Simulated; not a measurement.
**Response to strain in Ga2O3**

Start from Ga2O3 in the corundum structure (space group R-3c, No. 167).

```
CELL_PARAMETERS angstrom
      2.47497     1.42892     4.43525
     -2.47497     1.42892     4.43525
      0.00000    -2.85785     4.43525
ATOMIC_POSITIONS crystal
  Ga 0.64424 0.64424 0.64424
  Ga 0.14424 0.14424 0.14424
  Ga 0.35576 0.35576 0.35576
  Ga 0.85576 0.85576 0.85576
  O  0.75000 0.44721 0.05279
  O  0.05279 0.75000 0.44721
  O  0.25000 0.55279 0.94721
  O  0.55279 0.94721 0.25000
  O  0.94721 0.25000 0.55279
  O  0.44721 0.05279 0.75000
```

Cartesian axes are those of the cell as printed.

Strains are applied to the cell and any free atomic positions relax; under biaxial strain the out-of-plane vector relaxes too.

Level of theory: plane-wave PAW DFT at the LDA level (unnamed code 420 eV), scalar-relativistic without spin-orbit coupling.

Candidates:
(a) biaxial strain +0.75 %, plane normal [001], relaxed out of plane
(b) biaxial strain +1.50 %, plane normal [001], relaxed out of plane
(c) biaxial strain +3.00 %, plane normal [001], relaxed out of plane

### Question
Order them by out-of-plane strain, lowest first.

### Answer
(c) biaxial strain +3.00 %, plane normal [001], relaxed out of plane (-2.23 %), (b) biaxial strain +1.50 %, plane normal [001], relaxed out of plane (-1.15 %), (a) biaxial strain +0.75 %, plane normal [001], relaxed out of plane (-0.58 %)

Whether these cells are dynamically stable was not tested.
